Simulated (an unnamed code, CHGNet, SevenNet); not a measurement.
**ZrGe (Pnma, No. 62, 8 atoms in the cell; start mp-1025513): formation enthalpy by level of theory**

No measured value is used here.

| level (code) | value (eV/atom) |
|---|---|
| CHGNet-r²SCAN | -0.997 |
| SevenNet-0 | -0.822 |
| SevenNet-l3i5 | -0.811 |
| LDA (unnamed code) | -0.922 |
| PBE-D4 (unnamed code) | -0.864 |
| r²SCAN (unnamed code) | -0.880 |
| r²SCAN-D4 (unnamed code) | -0.896 |
| r²SCAN+rVV10 (unnamed code) | -0.914 |

CHGNet-r²SCAN, SevenNet-0, SevenNet-l3i5, LDA, PBE-D4, r²SCAN, r²SCAN-D4, r²SCAN+rVV10: the relaxation could not lower the start's symmetry, so the cell can be a saddle point above a distorted one. Each level is taken at its own relaxed cell. The unnamed code's density-functional and Hartree–Fock values are scalar-relativistic unless marked +SOC, with PAW data made under PBE.

Machine-learned potentials (CHGNet-r²SCAN, SevenNet-0, SevenNet-l3i5) are trained on DFT data: a solid inside that data is no test of them.

A start named mp-… is a Materials Project structure, which need not be a measured phase.

The unnamed code is a first-principles code.
